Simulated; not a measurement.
**How far PBE and r2SCAN part for Cr, strain tensor (xx, yy, zz, yz, xz, xy) = (−0.95, −1.67, −1.07, +1.18, −1.24, +0.15) %**

Take Cr in the bcc (W type) structure (space group Im-3m, No. 229; a = 2.849 Å; not spin-polarised; relaxed with 0.1 eV smearing) as the base. Axes: x, y, z lie along the cube axes.

(Cell as relaxed with PBE.)

Levels (PAW): PBE (420 eV, spin-orbit coupling left out); r2SCAN (500 eV, spin-orbit coupling left out).

Each level relaxes its own structure.

```
base                      PBE    r2SCAN
-------------------  --------  --------
volume per atom      11.56 Å³  11.33 Å³
lattice parameter a   2.849 Å   2.830 Å
band gap                 zero      zero
```

Perturbation: strain tensor (xx, yy, zz, yz, xz, xy) = (−0.95, −1.67, −1.07, +1.18, −1.24, +0.15) %, atoms relaxed at fixed cell.

| quantity | PBE | r2SCAN |
|---|---|---|
| shortest interatomic distance | 2.395 Å | 2.379 Å |
| energy relative to the base (free energy F) | +18 meV/atom | +20 meV/atom |
| stress (xx, yy, zz, yz, xz, xy; compression positive) | (9.5, 12.3, 9.9, -2.7, 2.8, -0.5) GPa | (10.2, 13.3, 10.6, -2.9, 3.1, -0.6) GPa |

PBE's shortest interatomic distance lies 0.016 Å above r2SCAN's (0.7 %); PBE's energy relative to the base lies 1.1 meV/atom below r2SCAN's. Neither level is exact; r2SCAN is the comparison here, not a measurement.

Stability against distortions was not tested. Starting moments died away, wholly or in part, for the base; another magnetic solution may exist. All final runs are without spin polarisation. Real Cr is antiferromagnetic at low temperature and ambient pressure, an order that this cell doesn't hold.
